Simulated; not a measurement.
Base system: TiB$_{2}$ (space group P6/mmm, No. 191; relaxed with 0.1 eV smearing).

```
CELL_PARAMETERS angstrom
      3.03238     0.00000     0.00000
     -1.51619     2.62612     0.00000
      0.00000     0.00000     3.22383
ATOMIC_POSITIONS crystal
  Ti 0.00000 0.00000 0.00000
  B  0.66667 0.33333 0.50000
  B  0.33333 0.66667 0.50000
```

Cartesian axes are those of the cell as printed.

All numbers come from PBE (PAW, scalar-relativistic without spin-orbit coupling).

It is then changed as follows: compressive biaxial strain of 2.50 % in the plane normal to [001], as in epitaxy on a mismatched substrate; the out-of-plane cell vector and the atoms relax.

### Question
What happens to the out-of-plane strain?

### Answer
The out-of-plane strain amounts to +1.16 %.

### Question
Estimate the effect on the in-plane stress.

### Answer
The mean in-plane stress (compression positive) amounts to +18.5 GPa.

No phonon test of stability was made. The final runs are not spin-polarised.
